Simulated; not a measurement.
The parent structure is PbS in the rock salt structure (space group Fm-3m, No. 225; a = 5.8450 Å). Axes: x, y, z lie along the cube axes.

Level of theory: LDA (plane waves to 420 eV, PAW, no spin-orbit coupling).

Before the change:

The band gap comes out as 0.06 eV and the shortest interatomic distance is 2.923 Å. The pressure is 0.0 GPa.

One thing is altered: tensor shear ε_xy = +1.14 % (engineering shear γ = 0.0228); the atoms relax in the strained cell.

Task: What happens to the band gap?

Result: The band gap changes from 0.06 eV to zero.

Task: What happens to the energy relative to the base?

Result: The energy goes up by 0.8 meV/atom.

Task: How does this affect the shortest interatomic distance?

Result: The shortest interatomic distance remains 2.923 Å.

Task: What happens to the pressure?

Result: The pressure (mean of the normal stresses, compression positive) remains 0.0 GPa.

A case with no gap was solved on a k-mesh chosen for an insulator, which is coarse for it. Spin-orbit coupling, missing from the scalar runs, can matter with Pb. Whether these cells are dynamically stable was not tested. All final runs are without spin polarisation. The zero or small gap of PbS can change with the level of theory.

The program is a quantum-chemistry and plane-wave code.
